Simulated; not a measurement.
Related cells compared by their size of the site moment on Cr.

Cell A: a supercell of 80 sites of Al2O3 (corundum, R-3c) with Cr on an Al site (6 O at 1.96–2.01 Å); an odd number of electrons, k-point mesh 3×3×3.
```xyz
80
Lattice="10.3623 -0.0009 -0.0006 5.8998 8.5187 -0.0006 5.8998 3.0902 7.9384" Properties=species:S:1:pos:R:3 pbc="T T T"
Al     1.6398     0.8589     0.5873
Cr     9.4115     4.9296     3.3707
Al     3.9004     2.0430     1.3969
Al     7.1634     3.7521     2.5655
O      7.2667     2.7519     0.9917
O      3.8123     3.0492     2.9757
O      5.7183     4.8787     2.2046
O      5.3598     0.9249     1.7618
O      6.4000     2.5229     3.7464
O      4.6774     3.2800     0.2226
Al     4.5863     2.4067     4.5559
Al    12.3963     6.4889     7.3502
Al     6.8449     3.5806     5.3770
Al    10.1298     5.3104     6.5526
O     10.2401     4.2703     5.0165
O      6.7622     4.5940     6.9478
O      8.6694     6.4227     6.1746
O      8.3105     2.4699     5.7314
O      9.3547     4.0668     7.7209
O      7.5853     4.8333     4.1999
Al     4.5900     5.1161     0.5832
Al    12.3930     9.2060     3.3859
Al     6.8410     6.3124     1.3925
Al    10.1336     8.0303     2.5643
O     10.2163     7.0126     0.9927
O      6.7626     7.3092     2.9760
O      8.6700     9.1447     2.2067
O      8.2924     5.1775     1.7220
O      9.3413     6.8466     3.7582
O      7.6270     7.5421     0.2215
Al     7.5375     6.6783     4.5617
Al    15.3436    10.7514     7.3533
Al     9.8063     7.8563     5.3636
Al    13.0811     9.5622     6.5404
O     13.1683     8.5588     4.9615
O      9.7156     8.8557     6.9440
O     11.6224    10.6856     6.1788
O     11.2602     6.7277     5.7304
O     12.2990     8.3268     7.7113
O     10.5844     9.0976     4.1946
Al     6.8193     0.8554     0.5897
Al    14.6246     4.9495     3.3799
Al     9.0845     2.0338     1.3857
Al    12.3715     3.7529     2.5711
O     12.4542     2.7528     0.9884
O      8.9781     3.0082     2.9801
O     10.9474     4.8737     2.1592
O     10.5430     0.9230     1.7601
O     11.5821     2.5233     3.7447
O      9.8593     3.2801     0.2221
Al     9.7783     2.3959     4.5681
Al    17.5765     6.4900     7.3508
Al    12.0359     3.5920     5.3749
Al    15.3109     5.3071     6.5376
O     15.3940     4.2982     4.9615
O     11.9536     4.5954     6.9558
O     13.8518     6.4239     6.1755
O     13.4929     2.4724     5.7328
O     14.5383     4.0678     7.7157
O     12.8081     4.8257     4.1901
Al     9.7819     5.1192     0.5752
Al    17.5751     9.2073     3.3807
Al    12.0422     6.2998     1.3971
Al    15.3093     8.0207     2.5734
O     15.4021     7.0165     0.9912
O     11.9423     7.3084     2.9766
O     13.8484     9.1338     2.2051
O     13.5057     5.1860     1.7585
O     14.5341     6.7827     3.7455
O     12.8121     7.5389     0.2239
Al    12.7155     6.6602     4.5540
Al    20.5238    10.7500     7.3505
Al    14.9818     7.8472     5.3657
Al    18.2607     9.5647     6.5400
O     18.3413     8.5703     4.9652
O     14.8929     8.8532     6.9427
O     16.8037    10.6720     6.1848
O     16.4392     6.7295     5.7309
O     17.4892     8.3267     7.7008
O     15.7581     9.0824     4.1916
```

Cell B: a supercell of 80 sites of Al2O3 (corundum, R-3c) with Cr on an O site (4 Al at 2.18–2.29 Å), k-point mesh 3×3×3.
```
CELL_PARAMETERS angstrom
     10.36226    -0.00087    -0.00059
      5.89985     8.51870    -0.00059
      5.89985     3.09025     7.93843
ATOMIC_POSITIONS crystal
  Al 0.07300 0.07508 0.07401
  Al 0.46302 0.38465 0.41881
  Al 0.16886 0.19138 0.16895
  Al 0.31933 0.32305 0.32437
  O  0.47219 0.27840 0.12486
  O  0.02615 0.22687 0.37356
  O  0.12257 0.47318 0.27885
  O  0.37205 0.04559 0.21377
  O  0.27790 0.12500 0.47210
  O  0.21969 0.38142 0.02588
  Al 0.06980 0.08080 0.57367
  Al 0.42456 0.42680 0.92671
  Al 0.17633 0.16920 0.68020
  Al 0.32210 0.32866 0.81797
  O  0.47822 0.26279 0.63031
  O  0.02636 0.21975 0.87663
  O  0.11973 0.46643 0.78448
  O  0.37644 0.02313 0.72385
  O  0.27821 0.12728 0.96990
  O  0.21977 0.36185 0.52955
  Al 0.07246 0.57636 0.07755
  Al 0.42563 0.92695 0.43067
  Al 0.17719 0.67527 0.17880
  Al 0.33119 0.86535 0.28698
  O  0.48217 0.78404 0.11151
  O  0.02566 0.71952 0.37797
  O  0.11969 0.98721 0.27178
  O  0.37982 0.52214 0.21639
  Cr 0.29436 0.62500 0.45564
  O  0.22287 0.87404 0.03105
  Al 0.06468 0.55312 0.58587
  Al 0.42529 0.92829 0.92279
  Al 0.16413 0.69688 0.68532
  Al 0.32326 0.82174 0.82718
  O  0.47115 0.77682 0.62743
  O  0.02219 0.72572 0.88235
  O  0.12359 0.97209 0.78240
  O  0.37203 0.53048 0.72434
  O  0.27602 0.62608 0.97301
  O  0.22045 0.88815 0.53023
  Al 0.57515 0.07807 0.07062
  Al 0.92282 0.42826 0.42674
  Al 0.67938 0.17193 0.17485
  Al 0.82721 0.32171 0.32471
  O  0.97090 0.28155 0.12403
  O  0.53623 0.20441 0.37795
  O  0.63849 0.46596 0.26783
  O  0.87629 0.02616 0.22279
  O  0.78010 0.12272 0.47179
  O  0.72168 0.37256 0.02966
  Al 0.58105 0.05862 0.58114
  Al 0.92258 0.42483 0.93089
  Al 0.67599 0.17492 0.67700
  Al 0.82166 0.32293 0.82549
  O  0.96760 0.27791 0.62641
  O  0.52721 0.22384 0.87371
  O  0.62339 0.47077 0.77877
  O  0.87337 0.03025 0.72364
  O  0.77713 0.12500 0.97287
  O  0.71895 0.37596 0.52713
  Al 0.57476 0.57475 0.07134
  Al 0.93203 0.92134 0.42790
  Al 0.67866 0.67525 0.17524
  Al 0.82329 0.82320 0.32544
  O  0.97123 0.77923 0.12661
  O  0.53361 0.72786 0.37018
  O  0.62514 0.97160 0.27781
  O  0.87510 0.52983 0.22234
  O  0.77699 0.62392 0.47398
  O  0.72034 0.87744 0.02832
  Al 0.57120 0.57473 0.57281
  Al 0.92451 0.92707 0.92834
  Al 0.67245 0.67364 0.67754
  Al 0.81911 0.82517 0.82742
  O  0.96552 0.78357 0.63027
  O  0.52766 0.72017 0.87490
  O  0.62597 0.96845 0.77910
  O  0.86765 0.52428 0.72781
  O  0.77953 0.62500 0.97047
  O  0.72412 0.86858 0.53031
```

Plane-wave PAW calculations with the program, its default PAW set, cutoff 420 eV, 500 eV for r2SCAN. The structures are at rest with PBE, within the held lattices; other levels are single points on them. HSE06 runs on coarser k-point meshes. Neutral cells; Fermi-Dirac smearing of at most 0.05 eV in the solids, energies taken to zero width. The lattices are those relaxed with PBE, so at other levels the solids can be strained, which adds to the spread. Larger cells are relaxed from a start prepared with the learned potential CHGNet, on a coarser mesh till forces fall under 0.03 eV/Å, which some starts already meet. The structures are the rest points that the relaxations reached, not proven lowest. No Hubbard U is applied. No search over spin orders was made beyond those shown. Values are for these cell sizes. A dispersion term ran beside these levels; it doesn't touch the electrons. Spin density integrated in a sphere around each atom; mean over the atoms, with the range where they differ.

Q: Predict the size of the site moment on Cr (μB) of each cell with r2SCAN.

A: 
| system | r2SCAN |
|---|---|
| A | 2.40 |
| B | 2.69 |

With r2SCAN the value of B exceeds that of A by 0.29 μB.

Q: How do the other levels compare?

A: 
```csv
cell,PBE,HSE06
A,2.35,2.44
B,2.61,2.79
```

With PBE the value of B exceeds that of A by 0.26 μB. With HSE06 the value of B exceeds that of A by 0.35 μB.
